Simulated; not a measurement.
Worked example: self-consistent single point of Zr (P-3m1, 2 atoms in the cell) in the unnamed code.

Level of theory: PBE, PAW files (plane waves; the unnamed code).

The change in words: lattice scaled by 0.98; basis.ecutwfc: 420 eV → 335 eV. Reference geometry:
```xyz
2
Lattice="1.6231 -2.8112 0.0000 1.6231 2.8112 0.0000 0.0000 0.0000 5.1757" Properties=species:S:1:pos:R:3 pbc="T T T"
Zr     1.6231     0.9371     1.3439
Zr     1.6231    -0.9371     3.8818
```

Reference input (self-consistent single point, DFT, PBE, plane waves, PAW files): basis.ecutwfc = 420 eV; kpoints.mp_grid.grid = 12 12 7; hamiltonian.xc = pbe; hamiltonian.pseudopotentials = {kind: paw} (the program's default PAW files); scf.occupations.method = gaussian; scf.occupations.width = 0.1 eV. This run's input differs from it in these lines:

Unnamed-code input:
```diff
@@ -2,5 +2,5 @@
   lattice:
-    - [1.623075, -2.811248, 0.000000]
-    - [1.623075, 2.811248, 0.000000]
-    - [0.000000, 0.000000, 5.175750]
+    - [1.590614, -2.755023, 0.000000]
+    - [1.590614, 2.755023, 0.000000]
+    - [0.000000, 0.000000, 5.072235]
   atoms:
@@ -9,3 +9,3 @@
 basis:
-  ecutwfc: 420.0
+  ecutwfc: 335.0
 kpoints:
```

Output, abridged:

```
SCF iter   1: F=—  HF=-8367.842965 eV  |F-HF|=—  |Δ(HF+E_count)|=         —  Δρ=2.94e-2  dr2=4.98e-1  ethr=3.10e-3  ⟨swp⟩=5.0  Hψ=7641  notcnv=0
all-band conjugate gradients solve this SCF's bands
preconditioner: auto → none
SCF iter   2: F=—  HF=-8367.734055 eV  |F-HF|=—  |Δ(HF+E_count)|=   1.09e-1  Δρ=1.85e-2  dr2=1.91e-1  ethr=2.08e-3  ⟨swp⟩=2.0  Hψ=3089  notcnv=0  defer=7
SCF iter   3: F=—  HF=-8367.679046 eV  |F-HF|=—  |Δ(HF+E_count)|=   5.50e-2  Δρ=1.32e-3  dr2=1.89e-3  ethr=7.96e-4  ⟨swp⟩=3.0  Hψ=3532  notcnv=0  defer=7
SCF iter   4: F=—  HF=-8367.679912 eV  |F-HF|=—  |Δ(HF+E_count)|=   8.67e-4  Δρ=1.54e-3  dr2=5.62e-3  ethr=7.87e-6  ⟨swp⟩=2.0  Hψ=2897  notcnv=0  defer=7
SCF iter   5: F=—  HF=-8367.678693 eV  |F-HF|=—  |Δ(HF+E_count)|=   1.22e-3  Δρ=1.81e-4  dr2=4.09e-5  ethr=7.87e-6  ⟨swp⟩=2.0  Hψ=2658  notcnv=0  defer=7
SCF iter   6: F=—  HF=-8367.678687 eV  |F-HF|=—  |Δ(HF+E_count)|=   5.74e-6  Δρ=2.42e-5  dr2=8.64e-8  ethr=4.17e-10  ⟨swp⟩=4.4  Hψ=9227  notcnv=0
SCF iter   7: F=-8367.678687 eV  HF=-8367.678687 eV  |F-HF|=3.55e-10  |Δ(HF+E_count)|=   8.18e-8  Δρ=3.00e-6  dr2=2.59e-9  ethr=3.60e-10  ⟨swp⟩=2.0  Hψ=6700  notcnv=0
SCF 1 converged in 7 iterations: F = -8367.678687 eV  dr2 = 2.59e-9
Free energy (F): -8367.678687 eV
Internal energy: -8367.667455 eV  (E = F + TS)
E sigma→0 (E₀):  -8367.673071 eV
Entropy (-TS):   -0.011232 eV (-5.616 meV/atom)
Fermi energy:    14.756751 eV
--- Forces (eV/Å), atoms counted from 1 ---
  atom   1  Zr    -0.00000000    -0.00000000    -0.24020206
  atom   2  Zr     0.00000000     0.00000000     0.24020206
--- Stress (GPa, compression-positive) ---
        5.092136       0.000000       0.000000
       -0.000000       5.092136       0.000000
        0.000000       0.000000       5.976168
  P = ⅓ Tr σ = 5.3868 GPa (53.868 kbar)
  The stress holds the Pulay correction. Without it, at fixed plane waves, as pw.x and ABINIT print it: P = 5.3138 GPa
```

The run converged in 7 iterations. Against the reference run the free energy rises by 19.7 meV/atom, the pressure goes from -0.73 to 5.39 GPa and the largest force goes from 0.174 to 0.240 eV/Å.

The starting cell has typed, rounded lattice constants, without a prior relaxation at this level. Its lattice was rescaled by up to half a per cent. One atom was moved a little off its site on purpose. For this run, on top of that: lattice scaled by 0.98. The unnamed code's pressure includes its estimate of the finite-basis (Pulay) stress. The cutoff lies below the one recommended for these files.
